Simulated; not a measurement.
Base system: an 8-atom supercell (2 × 2 × 2 primitive cells) of Nb in the bcc (W type) structure (space group Im-3m, No. 229; a = 3.3096 Å) at its relaxed geometry.

Computed with plane-wave PAW DFT at the PBE level (unnamed code 420 eV), no spin-orbit coupling, earlier PAW set.

Before the change:

The pressure comes out as 0.4 GPa. The mean distance from the defect site to its nearest host atoms comes out as 2.87 Å.

The change: one Nb atom is replaced by Cu, atoms relaxed at fixed cell, starting from a slightly rattled geometry.

### Question
Estimate the effect on the largest displacement of a host atom from its site in the perfect cell, pressure and mean distance from the defect site to its nearest host atoms.

### Answer
The largest displacement of a host atom from its site in the perfect cell comes out as 0.00 Å; the pressure falls by 6.5 GPa (0.4 GPa → -6.1 GPa); the mean distance from the defect site to its nearest host atoms remains 2.87 Å.

The unchanged positions follow from the cell's symmetry: each Nb atom sits on an inversion centre, midway between periodic images of Cu, so at fixed cell the forces on it cancel. They don't show that Cu leaves the Nb lattice undistorted; in a larger cell the neighbours are free to move. The cell is small, so the values are those of an ordered compound at a high defect concentration; dilute-limit values will differ. All final runs are without spin polarisation. The defect cell is not spin-polarised.
